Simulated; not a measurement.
**Pt, response to strain**

Take Pt in the fcc (Cu type) structure (space group Fm-3m, No. 225; a = 3.895 Å; relaxed with 0.1 eV smearing) as the base. Axes: x, y, z lie along the cube axes.

Strains are applied to the cell and any free atomic positions relax; under biaxial strain the out-of-plane vector relaxes too.

Calculations: unnamed code, LDA, PAW, cutoff 420 eV, no SOC.

Candidates:
(a) biaxial strain −2.00 %, plane normal [001], relaxed out of plane
(b) biaxial strain −1.00 %, plane normal [001], relaxed out of plane
(c) biaxial strain −2.50 %, plane normal [001], relaxed out of plane

Question: Order them by out-of-plane strain, lowest first.

Answer: (b) biaxial strain −1.00 %, plane normal [001], relaxed out of plane (+1.40 %), (a) biaxial strain −2.00 %, plane normal [001], relaxed out of plane (+2.79 %), (c) biaxial strain −2.50 %, plane normal [001], relaxed out of plane (+3.49 %)

Stability against distortions was not tested. All final runs are without spin polarisation.
